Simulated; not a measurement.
Defect migration in rock-salt MgO with all lengths changed by -1 %: Mg vacancy, charge state -2. The step: a nearby Mg atom hops onto the vacant site; the atom moves 2.81 Å along (0.00, -0.47, -0.47) of the unit cell; the moving atom starts with neighbours 2 O at 2.06, 2 O at 2.11, 2 O at 2.16 Å and ends with 2 O at 2.05, 2 O at 2.11, 2 O at 2.17 Å. DFT values are from the program (plane-wave PAW, 420 eV unless said) in a cell of 64 host sites, spin-restricted, static, with no finite-size correction. The charge state is imposed; whether it is stable for some Fermi level was not computed. Forms of the defect that were not tried may lie lower. For the PBE band: the saddle point's order was not checked, and it lies on a symmetry element of the cell, where a band can be held.

```json
[
 {"Level": "CHGNet universal potential (has no charge state), its own band", "Forward barrier (eV)": "1.98", "Cost of the band or of the saddle's single point": "-"},
 {"Level": "PBE, a 2×2×2 k-point mesh shifted by half a step, band relaxed", "Forward barrier (eV)": "2.15", "Cost of the band or of the saddle's single point": "about 21 core-minutes (a rough figure)"}
]
```

The program is a code for electronic structure.
